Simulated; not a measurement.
Consider the following.

```yaml
crystal:
  lattice:
    - [0.00000, 3.34088, 3.34088]
    - [3.34088, 0.00000, 3.34088]
    - [3.34088, 3.34088, 0.00000]
  atoms:
    - { symbol: Sn, position: [0.50000, 0.50000, 0.50000] }
    - { symbol: Sn, position: [0.75000, 0.75000, 0.75000] }
```

No spin polarisation.

Computed with DFT with r2SCAN, PAW potentials and a 500 eV plane-wave cutoff, spin-orbit coupling left out, earlier PAW set. k-mesh 12×12×12 (Γ-centred); smearing 0.05 eV (Fermi–Dirac).

**Question.** What is the computed band gap?

**Answer.** Zero.

**Question.** What pressure does the calculation give?

**Answer.** -1.9 GPa.

**Question.** Predict the space group.

**Answer.** Fd-3m (No. 227).

The cells carry an imposed strain or load. Stability against distortions was not tested. The cell was made from Sn in the diamond structure (space group Fd-3m, No. 227) by this change: isotropic strain +1.72 %.
